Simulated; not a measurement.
The parent structure is SrO in the rock salt structure (space group Fm-3m, No. 225; a = 5.195 Å). Axes: x, y, z lie along the cube axes.

The values are results of DFT with PBE, PAW potentials and a 420 eV plane-wave cutoff, spin-orbit coupling left out, earlier PAW set, not measurements.

For the base:

```
Item                                Result
---------------------  -------------------
Band gap                           3.33 eV
Valence-band top at Γ  0.00, 0.00, 0.00 eV
```

The change: a free-standing slab of 1 layer (2 atoms, 2 a layer) is cut normal to the z axis, with 15 Å of vacuum and the in-plane cell held at bulk; forces were under the threshold from the start, so the atoms kept their bulk positions.

**Question.** Predict the new band gap.

**Answer.** The band gap shrinks by 1.59 eV, from 3.33 eV to 1.74 eV.

**Question.** How does this affect the gap character?

**Answer.** The gap character comes out as direct at Γ.

**Question.** What does the calculation give for the valence-band top at Γ after the change?

**Answer.** The valence-band top at Γ (three highest levels, from the VBM) changes from 0.00, 0.00, 0.00 eV to 0.00, 0.00, -0.59 eV.

Whether these cells are dynamically stable was not tested. Labels are those of the standard path for the cell's own space group.
